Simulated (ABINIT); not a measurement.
# ABINIT run on Li₃YSb₂ (P-3m1, 6 atoms in the cell): self-consistent single point

Level of theory: PBEsol, norm-conserving pseudopotentials (PseudoDojo nc-sr-04 PBEsol standard) (plane waves; ABINIT).

Input:

```
# Li3YSb2, PseudoDojo nc-sr-04 PBEsol standard
pp_dirpath "./"
pseudos "Li.upf, Y.upf, Sb.upf"
acell 8.5632563610 8.5632563610 13.5821986509
rprim
         1.0000000000   -0.0000000060    0.0000000000
        -0.4999999948    0.8660254068    0.0000000000
         0.0000000000    0.0000000000    1.0000000000
natom 6
ntypat 3
znucl 3 39 51
typat 1 1 1 2 3 3
xcart
         0.0000000157    2.6162512656    4.6790627639
         2.2657400665    1.3081256192    2.5083272361
         0.0000000000    0.0000000000    3.5936950000
         0.0000000000    0.0000000000    0.0000000000
         0.0000000157    2.6162512656    1.7914569575
         2.2657400665    1.3081256192    5.3959330425
      Angstrom
ecut 40
occopt 3
tsmear 0.136 eV
nband 33
kptopt 1
ngkpt 6 6 3
nshiftk 1
shiftk 0 0 0
nstep 100
tolvrs 1.0e-10
prtwf 0
prtden 0
prtvol 1
```

The program printed (abridged):

```
 Symmetries : space group P-3 m 1 (#164); Bravais hP (primitive hexag.)

 -outvars: echo values of preprocessed input variables --------
            acell      8.5632563610E+00  8.5632563610E+00  1.3582198651E+01 Bohr
             ecut      4.00000000E+01 Hartree
              ixc     -116133
         kptrlatt        6    0    0      0    6    0      0    0    3
          kptrlen      4.07465960E+01
            natom           6
            nband          33
            ngfft          50      50      80
             nkpt          17
            nstep         100
             nsym          12
           ntypat           3
           occopt           3
            rprim      1.0000000000E+00 -6.0000000000E-09  0.0000000000E+00
                      -4.9999999480E-01  8.6602540680E-01  0.0000000000E+00
                       0.0000000000E+00  0.0000000000E+00  1.0000000000E+00
          spgroup         164
           tolvrs      1.00000000E-10
           tsmear      4.99790825E-03 Hartree
            typat      1  1  1  2  3  3
             xred      3.3333333333E-01  6.6666666667E-01  6.5101000066E-01
                       6.6666666667E-01  3.3333333333E-01  3.4898999934E-01
                       0.0000000000E+00  0.0000000000E+00  5.0000000000E-01
                       0.0000000000E+00  0.0000000000E+00  0.0000000000E+00
                       3.3333333333E-01  6.6666666667E-01  2.4924999890E-01
                       6.6666666667E-01  3.3333333333E-01  7.5075000110E-01
            znucl        3.00000   39.00000   51.00000

== DATASET  1 ==================================================================

 Real(R)+Recip(G) space primitive vectors, cartesian coordinates (Bohr,Bohr^-1):
 R(1)=  8.5632564 -0.0000001  0.0000000  G(1)=  0.1167780  0.0674218  0.0000000
 R(2)= -4.2816281  7.4159976  0.0000000  G(2)=  0.0000000  0.1348436  0.0000000
 R(3)=  0.0000000  0.0000000 13.5821987  G(3)=  0.0000000  0.0000000  0.0736258
 Unit cell volume ucvol=  8.6253872E+02 bohr^3
 Angles (23,13,12)=  9.00000000E+01  9.00000000E+01  1.20000000E+02 degrees

 getcut: wavevector=  0.0000  0.0000  0.0000  ngfft=  50  50  80
         ecut(hartree)=     40.000   => boxcut(ratio)=   2.05141

12 -116133 1 -1 1944                          pspcod,pspxc,lmax,lloc,mmax
     nproj     2     2     0     0

12 -116133 2 -1 1746                          pspcod,pspxc,lmax,lloc,mmax
     nproj     2     2     2     0

12 -116133 3 -1 1426                          pspcod,pspxc,lmax,lloc,mmax
     nproj     2     2     2     2

   6.82792926E+03                                ecore*ucvol(ha*bohr**3)

_setup2: Arith. and geom. avg. npw (full set) are   10422.917   10422.909

--- !BeginCycle
solver: {iscf: 7, nstep: 100, nline: 4, wfoptalg: 0, }
tolerances: {tolvrs: 1.00E-10, }
...

     iter   Etot(hartree)      deltaE(h)  residm     vres2
 ETOT  1  -242.95295165355    -2.430E+02 9.039E-01 1.411E+03
 ETOT  2  -243.95646765129    -1.004E+00 3.484E-02 1.459E+01
 ETOT  3  -243.95776775112    -1.300E-03 5.392E-03 1.385E+00
 ETOT  4  -243.95796051637    -1.928E-04 7.355E-03 1.300E-01
 ETOT  5  -243.95798619053    -2.567E-05 1.038E-03 2.656E-02
 ETOT  6  -243.95798833689    -2.146E-06 1.692E-03 1.280E-03
 ETOT  7  -243.95798841702    -8.013E-08 6.353E-04 6.710E-05
 ETOT  8  -243.95798842055    -3.524E-09 7.852E-04 8.780E-06
 ETOT  9  -243.95798842098    -4.303E-10 2.590E-04 8.386E-08
 ETOT 10  -243.95798842098    -7.873E-12 3.011E-04 3.613E-10
 ETOT 11  -243.95798842098     5.969E-12 1.185E-04 5.532E-12

 At SCF step   11       vres2   =  5.53E-12 < tolvrs=  1.00E-10 =>converged.

 Cartesian components of stress tensor (hartree/bohr^3)
  sigma(1 1)=  5.03121287E-05  sigma(3 2)=  0.00000000E+00
  sigma(2 2)=  5.03121284E-05  sigma(3 1)=  0.00000000E+00
  sigma(3 3)=  7.15356798E-05  sigma(2 1)= -4.09967881E-14

 ----iterations are completed or convergence reached----

 reduced coordinates (array xred) for    6 atoms
       0.333333333333      0.666666666667      0.651010000660
       0.666666666667      0.333333333333      0.348989999340
       0.000000000000      0.000000000000      0.500000000000
       0.000000000000      0.000000000000      0.000000000000
       0.333333333333      0.666666666667      0.249249998904
       0.666666666667      0.333333333333      0.750750001096
 cartesian forces (eV/Angstrom) at end:
    1      0.00000000000000     0.00000000000000     0.00718529307139
    2      0.00000000000000     0.00000000000000    -0.00718529307139
    3      0.00000000000000    -0.00000000000000    -0.00000000000000
    4      0.00000000000000    -0.00000000000000    -0.00000000000000
    5     -0.00000000000000     0.00000000000000    -0.10149474097184
    6      0.00000000000000    -0.00000000000000     0.10149474097184
 frms,max,avg= 3.3916255E-02 1.0149474E-01   0.000E+00  0.000E+00  0.000E+00 e/A
 length scales=  8.563256361000  8.563256361000 13.582198650900 bohr
              =  4.531480097555  4.531480097555  7.187389968598 angstroms
 Fermi (or HOMO) energy (hartree) =   0.14137   Average Vxc (hartree)=  -0.35253
 Eigenvalues (hartree) for nkpt=  17  k points:
 kpt#   1, nband= 33, wtk=  0.00926, kpt=  0.0000  0.0000  0.0000 (reduced coord)
  -1.55834   -1.53323   -1.53313   -1.44846   -0.89742   -0.89742   -0.89737   -0.89737
  -0.89683   -0.89680   -0.89667   -0.89667   -0.89662   -0.89662   -0.71381   -0.71232
  -0.71232   -0.22337   -0.18266   -0.01670    0.07761    0.07761    0.13759    0.13759
   0.15145    0.18089    0.18588    0.18588    0.23363    0.23366    0.23479    0.24243
   0.24903
      occupation numbers for kpt#   1
   2.00000    2.00000    2.00000    2.00000    2.00000    2.00000    2.00000    2.00000
   2.00000    2.00000    2.00000    2.00000    2.00000    2.00000    2.00000    2.00000
   2.00000    2.00000    2.00000    2.00000    1.99999    1.99999    1.36090    1.36090
   0.23480    0.00074    0.00027    0.00027    0.00000    0.00000    0.00000    0.00000
   0.00000
 prteigrs : prtvol=0 or 1, do not print more k-points.

--- !EnergyTerms
comment             : Components of total free energy in Hartree
kinetic             :  1.33394344841099E+02
hartree             :  5.99742712845110E+01
xc                  : -5.78070574469166E+01
Ewald energy        : -1.40805978887316E+02
psp_core            :  7.91608431783090E+00
local_psp           : -1.42071996316134E+02
non_local_psp       : -1.04556267403518E+02
internal            : -2.43956599610444E+02
'-kT*entropy'       : -1.38881053536484E-03
total_energy        : -2.43957988420979E+02
total_energy_eV     : -6.63843446863670E+03
band_energy         : -3.44689014542135E+01
...

-Cartesian components of stress tensor (GPa)         [Pressure= -1.6884E+00 GPa]
- sigma(1 1)=  1.48023368E+00  sigma(3 2)=  0.00000000E+00
- sigma(2 2)=  1.48023367E+00  sigma(3 1)=  0.00000000E+00
- sigma(3 3)=  2.10465201E+00  sigma(2 1)= -1.20616695E-09

 Calculation completed.
```

The run converged in 11 iterations.

The starting cell comes from a database of computed structures (which also holds hypothetical and non-ambient phases and stackings), without a prior relaxation at this level.

Cost on one core of a shared machine: roughly 3 min.
